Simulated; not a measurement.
Take WSe₂ in the 2H-MoS2 type structure (space group P6_3/mmc, No. 194; a = 3.300 Å, c = 13.151 Å; layered, stacked along the Cartesian z axis) as the base. Axes: x lies along a and z along c of the hexagonal cell.

All numbers come from r2SCAN+rVV10 (plane waves to 500 eV, PAW, no spin-orbit coupling).

For the base:

The band gap comes out as 1.12 eV. The gap character comes out as indirect, from Γ to a mesh point on the line Γ–K, k = (0.182, 0.182, 0) in the reciprocal basis where K = (1/3, 1/3, 0).

Perturbation: compressive biaxial strain of 1.55 % in the plane normal to [001], as in epitaxy on a mismatched substrate; the out-of-plane cell vector and the atoms relax.

Q: Predict the new out-of-plane strain, band gap and gap character.

A: The out-of-plane strain amounts to +0.70 %; the band gap grows by 0.055 eV, from 1.12 eV to 1.18 eV; the gap character stays the same: indirect, from Γ to the same mesh point on the line Γ–K.

Spin-orbit coupling, missing from the scalar runs, can matter with W. No phonon test of stability was made.

The program is a first-principles code.
